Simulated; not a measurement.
Response to strain in SnO2

Start from SnO2 in the rutile structure (space group P4_2/mnm, No. 136; a = 4.769 Å, c = 3.212 Å). Axes: x, y, z lie along a, b, c of the conventional cell.

Strains are applied to the cell and any free atomic positions relax; under biaxial strain the out-of-plane vector relaxes too.

Level of theory: PBEsol (PAW; 420 eV plane waves; without spin-orbit coupling).

Candidates:
(a) isotropic strain +5.28 %
(b) biaxial strain +2.38 %, plane normal [001], relaxed out of plane
(c) strain tensor (xx, yy, zz, yz, xz, xy) = (+1.44, +0.40, −1.71, −0.24, −0.28, −0.08) %
(d) biaxial strain −1.59 %, plane normal [001], relaxed out of plane

Before the change:

- Band gap = 0.92 eV

Task: Order them by band gap, lowest first.

Result: (a) isotropic strain +5.28 % (zero), (b) biaxial strain +2.38 %, plane normal [001], relaxed out of plane (0.73 eV), (c) strain tensor (xx, yy, zz, yz, xz, xy) = (+1.44, +0.40, −1.71, −0.24, −0.28, −0.08) % (0.99 eV), (d) biaxial strain −1.59 %, plane normal [001], relaxed out of plane (1.07 eV)

No phonon test of stability was made. The base started in Imma and relaxed to P4_2/mnm at this level. All final runs are without spin polarisation. Gaps under 0.05 eV, about the width of the smearing, are given as zero. A zero or small gap of SnO2 under isotropic strain +5.28 % can be the functional's error rather than a property of the material.
